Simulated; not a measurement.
An H-capped GaAs nanowire along [111], 14 atoms a period besides the caps, relaxed period 9.970 Å, atoms relaxed at each strain.

| strain | energy (meV a period) | axial force (nN) |
|---|---|---|
| -0.015 | +10.2 | -0.21 |
| +0.015 | +8.7 | +0.20 |

Calculation: PBE (plane waves to 420 eV, PAW). Mesh 1×1×4. No spin polarisation. Periodic along z alone, with about 11 Å of vacuum beside it. An idealised model, cut from the bulk lattice. It keeps the symmetry and period of its start, so it need not be a minimum against all distortions. Values not marked SOC lack spin–orbit coupling. Buckling under compression is shut out by symmetry and the short period. Energies are free energies at a Fermi–Dirac width of 0.02 eV, from the unstrained cell.

Largest distance between nuclei across the axis 7.6 Å.

**Question.** Work out the axial stiffness dF/dε in two ways, and what it means for a modulus.

**Answer.** From the forces: (+0.20 − (-0.21))/0.030 = 13.7 nN. From the energies: (E₊ + E₋)/(ε² c) = 0.0189 eV/(0.015² × 9.970 Å) = 8.43 eV/Å = 13.5 nN. The two agree to within 2 %. A modulus needs an area, which is a convention at this size: a disc as wide as the nuclei (7.6 Å) gives 30 GPa, one 2.5 Å wider 17 GPa.
